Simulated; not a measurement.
Base system: MoS2 in the 3R-MoS2 type structure (space group R3m, No. 160; layered, stacked along the Cartesian z axis).

```
MoS2
1.0
    1.55780     0.89940     5.78545
   -1.55780     0.89940     5.78545
    0.00000    -1.79879     5.78545
Mo S
1 2
Direct
  0.00004   0.00004   0.00004
  0.75647   0.75647   0.75647
  0.57679   0.57679   0.57679
```

Cartesian axes are those of the cell as printed.

Method: PBEsol-D3(BJ) (plane waves to 420 eV, PAW, spin-orbit coupling left out).

Before the change:

```
Item                   Value
-------------------  -------
Smallest direct gap  1.87 eV
Band gap             0.50 eV
```

Now apply this change: the symmetric strain tensor [0.0014 0.0150 -0.0077; 0.0150 -0.0029 0.0016; -0.0077 0.0016 0.0018], atoms relaxed at fixed cell.

Q: What does the calculation give for the smallest direct gap after the change?

A: The smallest direct gap decreases by 0.02 eV to 1.85 eV.

Q: Estimate the effect on the stress.

A: The stress (xx, yy, zz, yz, xz, xy; compression positive) amounts to (-0.17, 0.91, -0.11, -0.09, 0.30, -2.83) GPa.

Q: Predict the new energy relative to the base.

A: The energy rises by 4.7 meV/atom.

Q: How does this affect the largest internal atomic displacement?

A: The largest internal atomic displacement amounts to 0.027 Å.

Semilocal Kohn–Sham gaps tend to fall short of experiment. No phonon test of stability was made.

The program is a first-principles code.
